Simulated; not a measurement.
diamond-type C, (001) cell, on its own PBE lattice.

```yaml
crystal:
  lattice:
    - [2.52547, 0.00000, 0.00000]
    - [0.00000, 2.52547, 0.00000]
    - [0.00000, 0.00000, 3.57155]
  atoms:
    - { symbol: C, position: [0.00000, 0.00000, 0.00000] }
    - { symbol: C, position: [0.50000, 0.00000, 0.25000] }
    - { symbol: C, position: [0.50000, 0.50000, 0.50000] }
    - { symbol: C, position: [0.00000, 0.50000, 0.75000] }
```

Levels used, each named beside its values: PBE (plane waves to 420 eV, PAW); HSE06 (plane waves to 420 eV, PAW). Geometries and values that name no level are of the first. No spin–orbit coupling; PBE gaps are too small against experiment. Its k-point mesh 12×12×9, Fermi–Dirac width 0.01 eV. HSE06 ran on meshes of its own (8×8×6); its edges and gaps are taken over the mesh and over extra points off it, mostly where PBE has its edges.

All levels ran on one geometry.

```json
[
 {"level": "PBE", "mesh": "12×12×9", "gap (eV)": "4.13", "valence edge over the mean potential (eV)": "11.12", "conduction edge (eV)": "15.25"},
 {"level": "HSE06", "mesh": "8×8×6", "gap (eV)": "(withheld)", "valence edge over the mean potential (eV)": "(withheld)", "conduction edge (eV)": "(withheld)"}
]
```

Question: Some entries are withheld; supply them.

Answer: 
- HSE06, gap (eV): 5.28
- HSE06, valence edge over the mean potential (eV): 10.50
- HSE06, conduction edge (eV): 15.78
